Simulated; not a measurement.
```yaml
crystal:
  lattice:
    - [-6.40484, 6.40485, 6.39774]
    - [6.40479, -6.40419, 6.39703]
    - [6.40361, 6.40296, -6.39708]
  atoms:
    - { symbol: Pb, position: [0.01165, 0.24997, 0.75038] }
    - { symbol: Pb, position: [0.00677, 0.49950, 0.50637] }
    - { symbol: Pb, position: [0.00728, 0.76449, 0.25715] }
    - { symbol: Pb, position: [0.25042, 0.00480, 0.75482] }
    - { symbol: Pb, position: [0.01055, 0.00506, 0.00479] }
    - { symbol: Pb, position: [0.24517, 0.24580, 0.50011] }
    - { symbol: Pb, position: [0.24273, 0.48483, 0.24210] }
    - { symbol: Pb, position: [0.49264, 0.74989, 0.75709] }
    - { symbol: Pb, position: [0.25014, 0.75577, 0.99531] }
    - { symbol: Pb, position: [0.49225, 0.00730, 0.49969] }
    - { symbol: Pb, position: [0.48824, 0.23880, 0.23807] }
    - { symbol: Pb, position: [0.75025, 0.50011, 0.74990] }
    - { symbol: Pb, position: [0.48742, 0.48747, 0.98819] }
    - { symbol: Pb, position: [0.76614, 0.75818, 0.50808] }
    - { symbol: Pb, position: [0.75656, 0.00618, 0.25018] }
    - { symbol: Pb, position: [0.74229, 0.24294, 0.99952] }
    - { symbol: Te, position: [0.49995, 0.75005, 0.24977] }
    - { symbol: Se, position: [0.49866, 0.00038, 0.99921] }
    - { symbol: Se, position: [0.49718, 0.24873, 0.74932] }
    - { symbol: Te, position: [0.74989, 0.49963, 0.24965] }
    - { symbol: Te, position: [0.50005, 0.50023, 0.50005] }
    - { symbol: Te, position: [0.74996, 0.74976, 0.99983] }
    - { symbol: Te, position: [0.74993, 0.99999, 0.74999] }
    - { symbol: Se, position: [0.00056, 0.24873, 0.25079] }
    - { symbol: Te, position: [0.75014, 0.24975, 0.49967] }
    - { symbol: Te, position: [0.99996, 0.50019, 0.99996] }
    - { symbol: Se, position: [0.00278, 0.75225, 0.75151] }
    - { symbol: Se, position: [0.24930, 0.00118, 0.24992] }
    - { symbol: Se, position: [0.00265, 0.00186, 0.50165] }
    - { symbol: Se, position: [0.24945, 0.24789, 0.99849] }
    - { symbol: Se, position: [0.24916, 0.49894, 0.74891] }
    - { symbol: Te, position: [0.24988, 0.74936, 0.49953] }
```

The mixing enthalpy is taken against the end members in the rock salt type, relaxed in the same cell and mesh.

These are PBE (plane waves to 420 eV, PAW) values and carry that method's errors. Spin–orbit coupling is left out; with elements this heavy it can move edges by tenths of an eV. Its k-point mesh 3×3×3, Fermi–Dirac width 0.01 eV.

### Question
Give the composition and order of this alloy cell, and its volume, bond lengths, mixing enthalpy and gap.

### Answer
A 32-atom cell of Pb(Se,Te) started in the rock salt structure, site fractions Se 0.500, Te 0.500, short-range order -0.04 in the first shell of the mixed sites (0 is random, a negative value favours unlike neighbours), space group P1 at the end.
- volume per atom = 32.80 Å³
- Pb–Te bonds = 3.250 Å on average, from 3.198 to 3.308 (48)
- Pb–Se bonds = 3.154 Å on average, from 3.108 to 3.227 (48)
- mixing enthalpy per site of the mixed sublattice = 32 meV
- departure of the mean lattice parameter from Vegard's line = under 0.15 %, inside the noise of the relaxations
- PBE gap over the mesh and listed points off it = 0.39 eV
